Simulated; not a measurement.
This concerns the formation energy of the neutral O_Si + V_Si in Si (diamond, Fd-3m). Reaction: 214 Si (diamond) + 1/2 O2 (gas) → cell A.

Cell A: a supercell of 216 sites of Si (diamond, Fd-3m) with one empty Si site whose four neighbouring sites hold 3 Si and the O; O on a Si site (2 Si at 1.70 Å); the closest two of these centres are 2.9 Å apart; spin state with PBE: run without spin, k-point mesh 1×1×1.
```xyz
215
Lattice="16.4100 0.0000 0.0000 0.0000 16.4100 0.0000 0.0000 0.0000 16.4100" Properties=species:S:1:pos:R:3 pbc="T T T"
Si     0.0011    -0.0002    -0.0002
Si     1.3716     1.3632     1.3632
Si    -0.0047     2.7282     2.7282
Si     1.3691     4.0895     4.0895
Si     2.7359    -0.0119     2.7378
Si     4.1099     1.3492     4.1014
Si     2.7359     2.7378    -0.0119
Si     4.1099     4.1014     1.3492
Si     0.0020    -0.0127     5.4749
Si     1.3770     1.3496     6.8366
Si     0.0182     2.7352     8.1960
Si     1.3827     4.1203     9.5642
Si     2.7477    -0.0133     8.2078
Si     4.1123     1.3666     9.5679
Si     2.7313     2.7154     5.4582
Si     4.0914     4.0892     6.8154
Si     0.0074     0.0202    10.9383
Si     1.3828     1.3870    12.3001
Si     0.0052     2.7456    13.6674
Si     1.3771     4.1137    15.0260
Si     2.7438     0.0077    13.6679
Si     4.1095     1.3884    15.0233
Si     2.7570     2.7596    10.9231
Si     4.1210     4.1806    12.2395
Si     0.0020     5.4749    -0.0127
Si     1.3770     6.8366     1.3496
Si     0.0182     8.1960     2.7352
Si     1.3827     9.5642     4.1203
Si     2.7313     5.4582     2.7154
Si     4.0914     6.8154     4.0892
Si     2.7477     8.2078    -0.0133
Si     4.1123     9.5679     1.3666
Si    -0.0210     5.4457     5.4457
Si     1.3281     6.8136     6.8136
Si    -0.0031     8.2011     8.2011
Si     1.3487     9.5781     9.5781
Si     2.7464     5.4987     8.1656
Si     4.1308     6.9730     9.3842
Si     2.7464     8.1656     5.4987
Si     4.1308     9.3842     6.9730
Si     0.0083     5.4790    10.9299
Si     1.3866     6.8494    12.2769
Si     0.0114     8.2156    13.6670
Si     1.3657     9.5779    15.0499
Si     2.7481     5.4921    13.6514
Si     4.1244     6.8589    15.0102
Si     2.7712     8.2349    10.8959
Si     4.1026     9.6188    12.2818
Si     0.0074    10.9383     0.0202
Si     1.3828    12.3001     1.3870
Si     0.0052    13.6674     2.7456
Si     1.3771    15.0260     4.1137
Si     2.7570    10.9231     2.7596
Si     4.1210    12.2395     4.1806
Si     2.7438    13.6679     0.0077
Si     4.1095    15.0233     1.3884
Si     0.0083    10.9299     5.4790
Si     1.3866    12.2769     6.8494
Si     0.0114    13.6670     8.2156
Si     1.3657    15.0499     9.5779
Si     2.7712    10.8959     8.2349
Si     4.1026    12.2818     9.6188
Si     2.7481    13.6514     5.4921
Si     4.1244    15.0102     6.8589
Si    -0.0120    10.9484    10.9484
Si     1.3608    12.3126    12.3126
Si     0.0004    13.6854    13.6854
Si     1.3791    15.0465    15.0465
Si     2.7221    10.9428    13.6745
Si     4.1035    12.3048    15.0356
Si     2.7221    13.6745    10.9428
Si     4.1035    15.0356    12.3048
Si     5.4677     0.0090     0.0090
Si     6.8413     1.3709     1.3709
Si     5.4648     2.7326     2.7326
Si     6.8360     4.0958     4.0958
Si     8.1908    -0.0241     2.7634
Si     9.5652     1.3588     4.1074
Si     8.1908     2.7634    -0.0241
Si     9.5652     4.1074     1.3588
Si     5.4719    -0.0203     5.4834
Si     6.8341     1.3623     6.8415
Si     5.4679     2.7439     8.1977
Si     6.8348     4.1287     9.5521
Si     8.1953    -0.0092     8.2128
Si     9.5584     1.3736     9.5717
Si     8.1967     2.7360     5.4724
Si     9.5415     4.1327     6.8293
Si     5.4726    -0.0033    10.9397
Si     6.8330     1.3792    12.3009
Si     5.4726     2.7819    13.6356
Si     6.8455     4.1637    14.9823
Si     8.1982     0.0133    13.6828
Si     9.5681     1.3807    15.0431
Si     8.1944     2.7530    10.9335
Si     9.5580     4.1298    12.2939
Si     5.4719     5.4834    -0.0203
Si     6.8341     6.8415     1.3623
Si     5.4679     8.1977     2.7439
Si     6.8348     9.5521     4.1287
Si     8.1967     5.4724     2.7360
Si     9.5415     6.8293     4.1327
Si     8.1953     8.2128    -0.0092
Si     9.5584     9.5717     1.3736
Si     5.4587     5.4676     5.4676
Si     6.6588     6.8956     6.8956
Si     8.1483     5.5364     8.1823
Si     9.5956     6.8426     9.5332
Si     8.1483     8.1823     5.5364
Si     9.5956     9.5332     6.8426
Si     5.4810     5.6015    10.8181
Si     6.8537     7.0305    12.1224
Si     5.4716     8.2425    13.6262
Si     6.8383     9.5827    15.0246
Si     8.1770     5.5783    13.5650
Si     9.5540     6.8550    15.0136
Si     8.2996     8.4256    10.7103
Si     9.5907     9.6227    12.2952
Si     5.4726    10.9397    -0.0033
Si     6.8330    12.3009     1.3792
Si     5.4726    13.6356     2.7819
Si     6.8455    14.9823     4.1637
Si     8.1944    10.9335     2.7530
Si     9.5580    12.2939     4.1298
Si     8.1982    13.6828     0.0133
Si     9.5681    15.0431     1.3807
Si     5.4810    10.8181     5.6015
Si     6.8537    12.1224     7.0305
Si     5.4716    13.6262     8.2425
Si     6.8383    15.0246     9.5827
Si     8.2996    10.7103     8.4256
Si     9.5907    12.2952     9.6227
Si     8.1770    13.5650     5.5783
Si     9.5540    15.0136     6.8550
Si     5.4764    10.9350    10.9350
Si     6.8030    12.3014    12.3014
Si     5.4724    13.6836    13.6836
Si     6.8327    15.0549    15.0549
Si     8.2001    10.9645    13.6662
Si     9.5639    12.3172    15.0487
Si     8.2001    13.6662    10.9645
Si     9.5639    15.0487    12.3172
Si    10.9313     0.0071     0.0071
Si    12.3068     1.3675     1.3675
Si    10.9269     2.7313     2.7313
Si    12.3012     4.0943     4.0943
Si    13.6708    -0.0054     2.7395
Si    15.0424     1.3572     4.1029
Si    13.6708     2.7395    -0.0054
Si    15.0424     4.1029     1.3572
Si    10.9192    -0.0212     5.4786
Si    12.2823     1.3623     6.8370
Si    10.9140     2.7507     8.2050
Si    12.3036     4.1050     9.5645
Si    13.6699     0.0034     8.2107
Si    15.0458     1.3785     9.5711
Si    13.6608     2.7194     5.4683
Si    15.0414     4.0793     6.8288
Si    10.9286     0.0064    10.9439
Si    12.2973     1.3792    12.3045
Si    10.9253     2.7541    13.6687
Si    12.3026     4.1094    15.0348
Si    13.6697     0.0133    13.6769
Si    15.0457     1.3735    15.0392
Si    13.6722     2.7414    10.9346
Si    15.0425     4.1093    12.2996
Si    10.9192     5.4786    -0.0212
Si    12.2823     6.8370     1.3623
Si    10.9140     8.2050     2.7507
Si    12.3036     9.5645     4.1050
Si    13.6608     5.4683     2.7194
Si    15.0414     6.8288     4.0793
Si    13.6699     8.2107     0.0034
Si    15.0458     9.5711     1.3785
Si    10.9389     5.4698     5.4698
Si    12.3445     6.8185     6.8185
Si    10.9919     8.1802     8.1802
Si    12.3160     9.5743     9.5743
Si    13.6895     5.4540     8.1984
Si    15.0399     6.8367     9.5684
Si    13.6895     8.1984     5.4540
Si    15.0399     9.5684     6.8367
Si    10.9375     5.4749    10.9286
Si    12.2990     6.8449    12.2993
Si    10.9319     8.2186    13.6618
Si    12.3010     9.5824    15.0440
Si    13.6709     5.4787    13.6663
Si    15.0424     6.8412    15.0336
Si    13.6778     8.2067    10.9403
Si    15.0396     9.5762    12.3134
Si    10.9286    10.9439     0.0064
Si    12.2973    12.3045     1.3792
Si    10.9253    13.6687     2.7541
Si    12.3026    15.0348     4.1094
Si    13.6722    10.9346     2.7414
Si    15.0425    12.2996     4.1093
Si    13.6697    13.6769     0.0133
Si    15.0457    15.0392     1.3735
Si    10.9375    10.9286     5.4749
Si    12.2990    12.2993     6.8449
Si    10.9319    13.6618     8.2186
Si    12.3010    15.0440     9.5824
Si    13.6778    10.9403     8.2067
Si    15.0396    12.3134     9.5762
Si    13.6709    13.6663     5.4787
Si    15.0424    15.0336     6.8412
Si    10.9988    10.9724    10.9724
Si    12.3441    12.3359    12.3359
Si    10.9392    13.6872    13.6872
Si    12.3066    15.0518    15.0518
Si    13.6895    10.9493    13.6965
Si    15.0533    12.3129    15.0638
Si    13.6895    13.6965    10.9493
Si    15.0533    15.0638    12.3129
O      7.7811     9.4832     9.4832
```

Reference: Si (diamond, Fd-3m), 216 atoms in the cell, the relaxed perfect crystal repeated, atoms not moved again, k-point mesh 1×1×1 on the run's own vectors.

Reference: an isolated O2 molecule (triplet) in a box of 11 × 11 × 13 Å.

Plane-wave PAW calculations with the program, its default PAW set, cutoff 420 eV, 500 eV for r2SCAN. The structures are at rest with PBE, within the held lattices; other levels are single points on them. Neutral cells; Fermi-Dirac smearing of at most 0.05 eV in the solids, energies taken to zero width. The lattices are those relaxed with PBE, so at other levels the solids can be strained, which adds to the spread. Larger cells are relaxed from a start prepared with the learned potential CHGNet till forces fall under 0.03 eV/Å, which some starts already meet. A dispersion term (D3(BJ), or D4 for r2SCAN) was computed beside these levels and is taken off wherever the name lacks it. The PAW files were made for PBE and serve at the other functionals too. Space groups of crystals are read within 0.01 Å. No zero-point or thermal terms. No structure search was made; lower ones may exist. Values are for these cell sizes. Mesh and cell size may move defect energies by 0.1 eV or more. Cell A has symmetry Cm within 0.02 Å and got no random move, so less symmetric positions, which may lie lower, weren't tried.

Task: Predict the value from PBE.

Result: 1.02 eV, for 214 Si (diamond) + 1/2 O2 (gas) → cell A.

Task: List the value at the remaining levels and say how far they part.

Result: 
| Level | value (eV) | less PBE |
|---|---|---|
| r2SCAN | 1.46 | 0.44 |

The levels shown span 0.44 eV, from PBE (1.02) to r2SCAN (1.46).
